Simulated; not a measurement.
Start from BaZrO3 in the cubic perovskite structure (space group Pm-3m, No. 221; a = 4.2272 Å). Axes: x, y, z lie along the cube axes.

All numbers come from Kohn–Sham DFT with the PBE functional, run with PAW and 420 eV plane waves, no spin-orbit coupling.

Strains are applied to the cell and any free atomic positions relax; under biaxial strain the out-of-plane vector relaxes too.

One change was made to it. Results:

| quantity | base | after |
|---|---|---|
| band gap | 3.18 eV | 3.12 eV |
| smallest direct gap | 3.40 eV | 3.34 eV |
| shortest interatomic distance | 2.114 Å | 2.118 Å |

### Question
What was done to the base?
A) biaxial strain +1.00 %, plane normal [111], relaxed out of plane
B) biaxial strain +0.50 %, plane normal [111], relaxed out of plane
C) biaxial strain +2.50 %, plane normal [111], relaxed out of plane

### Answer
B, biaxial strain +0.50 %, plane normal [111], relaxed out of plane. For comparison, the band gap in the other runs: biaxial strain +2.50 %, plane normal [111], relaxed out of plane gives 2.86 eV; biaxial strain +1.00 %, plane normal [111], relaxed out of plane gives 3.05 eV.

Stability against distortions was not tested.
